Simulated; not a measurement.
System: Ca2ZnN2 (I4/mmm, No. 139). Method: r²SCAN-D4 (PAW).

Numerical settings: plane-wave cutoff 500 eV, 16×16×16 k mesh, gaussian smearing 0.02 eV, scalar-relativistic PAW data made under PBE.

Cell (relaxed at this level):

Space group I4/mmm (No. 139); a = 3.5582 Å, b = 3.5582 Å, c = 12.4805 Å, α = 90.00°, β = 90.00°, γ = 90.00°

```csv
atom,site,symmetry,x,y,z
Ca,4e,4mm,0.0000,0.0000,0.3370
Zn,2a,4/mmm,0.0000,0.0000,0.0000
N,4e,4mm,0.0000,0.0000,0.1456
```
(The calculation used a cell of 5 atoms; values per cell refer to that cell.)

Predict the band gap.


- band gap: 0.99 eV (on the SCF k mesh)

Measured, for comparison: band gap 1.6 eV (temperature not stated, not corrected to a static lattice; as tabulated in Kumar and Gautam (2023), arXiv:2209.12458). Computed (rounded) less measured: band gap -0.61 eV.

The computed numbers hold no vibrational or temperature effects.
